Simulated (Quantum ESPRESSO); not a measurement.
Input and output of a self-consistent single point for Zn (P-3m1, 2 atoms in the cell) (Quantum ESPRESSO).

Level of theory: PBE, PSlibrary ultrasoft (PBE) pseudopotentials (plane waves; Quantum ESPRESSO).

```xyz
2
Lattice="1.3366 -2.3151 0.0000 1.3366 2.3151 0.0000 0.0000 0.0000 4.9748" Properties=species:S:1:pos:R:3 pbc="T T T"
Zn     1.3366     0.7717     1.2937
Zn     1.3366    -0.7717     3.7311
```

Reference input (self-consistent single point, DFT, PBE, plane waves, PSlibrary ultrasoft (PBE) pseudopotentials): ecutwfc = 50 Ry; ecutrho = 300 Ry; occupations = smearing; smearing = gaussian; degauss = 0.0073499 Ry; potentials = {Zn: Zn.pbe-dn-rrkjus_psl.1.0.0.UPF}; K_POINTS = automatic 10 10 5 0 0 0; conv_thr = 1e-09 Ry; mixing_beta = 0.3. This run's input differs from it in these lines:

```diff
@@ -16,4 +16,4 @@
   occupations = 'smearing'
-  smearing = 'gaussian'
-  degauss = 0.0073499
+  smearing = 'marzari-vanderbilt'
+  degauss = 0.00147
 /
@@ -29,3 +29,3 @@
 K_POINTS {automatic}
-10 10 5  0 0 0
+16 16 8  0 0 0
 CELL_PARAMETERS {angstrom}
```

Log, with long lists cut:

```
     Self-consistent Calculation

     iteration #  1     ecut=    50.00 Ry     beta= 0.30

---- Real-time Memory Report at c_bands before calling an iterative solver
           117 MiB given to the printing process from OS
            84 MiB allocation reported by mallinfo(arena+hblkhd)
------------------

     Threshold (ethr) on eigenvalues was too large:
     Diagonalizing with lowered threshold

---- Real-time Memory Report at c_bands before calling an iterative solver
           171 MiB given to the printing process from OS
            88 MiB allocation reported by mallinfo(arena+hblkhd)
------------------

   [... lines left out ...]

---- Real-time Memory Report at c_bands before calling an iterative solver
           175 MiB given to the printing process from OS
            92 MiB allocation reported by mallinfo(arena+hblkhd)
------------------

     total energy              =    -296.68726522 Ry
     estimated scf accuracy    <          4.2E-09 Ry

     iteration # 10     ecut=    50.00 Ry     beta= 0.30

---- Real-time Memory Report at c_bands before calling an iterative solver
           175 MiB given to the printing process from OS
            92 MiB allocation reported by mallinfo(arena+hblkhd)
------------------
     End of self-consistent calculation

     the Fermi energy is    11.0100 ev

!    total energy              =    -296.68726523 Ry
     estimated scf accuracy    <          6.4E-11 Ry
     smearing contrib. (-TS)   =      -0.00000370 Ry
     internal energy E=F+TS    =    -296.68726153 Ry

     convergence has been achieved in  10 iterations

     Forces acting on atoms (cartesian axes, Ry/au):

     atom    1 type  1   force =     0.00000000    0.00000000   -0.00395143
     atom    2 type  1   force =     0.00000000    0.00000000    0.00395143

     Total force =     0.005588     Total SCF correction =     0.000073

          total   stress  (Ry/bohr**3)                   (kbar)     P=      -33.37
  -0.00022009   0.00000000   0.00000000          -32.38        0.00        0.00
   0.00000000  -0.00022009   0.00000000            0.00      -32.38        0.00
   0.00000000   0.00000000  -0.00024037            0.00        0.00      -35.36

   JOB DONE.
```

The run converged in 10 iterations. Against the reference run the free energy goes up by 3.0 meV/atom, the pressure goes from -3.18 to -3.34 GPa and the largest force goes from 0.091 to 0.102 eV/Å.

The starting cell has typed, rounded lattice constants, without a prior relaxation at this level. Its lattice was rescaled by up to half a per cent. One atom was moved a little off its site on purpose. With a pressure of about -3 GPa the cell is away from its equilibrium volume at this level.

Cost on one core of a shared machine: roughly 70 s.
